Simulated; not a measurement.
A 53-atom cell of W vacancy + Al on the W site in bcc W, charge 0, off equilibrium (a step of a relaxation). Computed with PBE, PAW (plane waves to 420 eV). 4×4×4 shifted k-points, no spin polarisation. The relaxation began from host sites. No random moves were made, so the site's symmetry is held.

```
53
Lattice="9.553 0.000 0.000 0.000 9.553 0.000 0.000 0.000 9.553" Properties=species:S:1:pos:R:3 pbc="T T T"
Al     1.537     1.537     1.537
W     -0.024    -0.024     3.198
W      1.591     1.591     4.752
W      0.001     0.001     6.398
W      1.579     1.579     8.001
W     -0.024     3.198    -0.024
W      1.591     4.752     1.591
W     -0.005     3.185     3.185
W      1.589     4.778     4.778
W      0.003     3.179     6.372
W      1.593     4.782     7.963
W      0.001     6.398     0.001
W      1.579     8.001     1.579
W      0.003     6.372     3.179
W      1.593     7.963     4.782
W      0.002     6.374     6.374
W      1.577     7.980     7.980
W      3.198    -0.024    -0.024
W      4.752     1.591     1.591
W      3.185    -0.005     3.185
W      4.778     1.589     4.778
W      3.179     0.003     6.372
W      4.782     1.593     7.963
W      3.185     3.185    -0.005
W      4.778     4.778     1.589
W      3.191     3.191     3.191
W      4.775     4.775     4.775
W      3.176     3.176     6.378
W      4.777     4.777     7.964
W      3.179     6.372     0.003
W      4.782     7.963     1.593
W      3.176     6.378     3.176
W      4.777     7.964     4.777
W      3.180     6.372     6.372
W      4.776     7.961     7.961
W      6.398     0.001     0.001
W      8.001     1.579     1.579
W      6.372     0.003     3.179
W      7.963     1.593     4.782
W      6.374     0.002     6.374
W      7.980     1.577     7.980
W      6.372     3.179     0.003
W      7.963     4.782     1.593
W      6.378     3.176     3.176
W      7.964     4.777     4.777
W      6.372     3.180     6.372
W      7.961     4.776     7.961
W      6.374     6.374     0.002
W      7.980     7.980     1.577
W      6.372     6.372     3.180
W      7.961     7.961     4.776
W      6.373     6.373     6.373
W      7.970     7.970     7.970
```

### Question
Which atoms (counted from 1) feel the largest forces, and how much energy is released by the end of this relaxation?

### Answer

```tsv
atom	Fx	Fy	Fz	size (eV/Å)
Al1	-0.17	-0.17	-0.17	0.30
W4	0.00	0.00	0.09	0.09
W12	0.00	0.09	0.00	0.09
W36	0.09	0.00	0.00	0.09
```
Relaxation lowers the energy by 0.016 eV.
